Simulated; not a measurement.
Structures of equal composition on the (100) surface of rock-salt TaC: B on all C sites of the second plane; B on all C sites of the top plane. The slabs share one bottom face, and each structure is named by its start. These are constructed structures in small cells; real faces may alloy, dewet or reconstruct in larger ones, and not all known structures of the face are among them. Slabs of six atomic planes, the B-bearing one included, Fermi-Dirac smearing of 0.1 eV. Bottom of the slabs: a bare face, its two planes held. Relaxed from the named starts with such symmetry as they have, on meshes of like density; energies extrapolated to zero smearing; no spin-orbit coupling, no U. Spin-polarised runs, if any, are marked in brackets, and their order is one that fits the cell; the others ran without spin.

Host crystal: rock-salt TaC, a metal or without a clear band gap (PBE).

Calculation: PBE (plane waves to 420 eV, PAW).

**Question.** Rank these by energy per 1x1 cell (lowest first), as PBE gives it.

**Answer.** B on all C sites of the second plane (0.000 eV), B on all C sites of the top plane (0.062 eV)
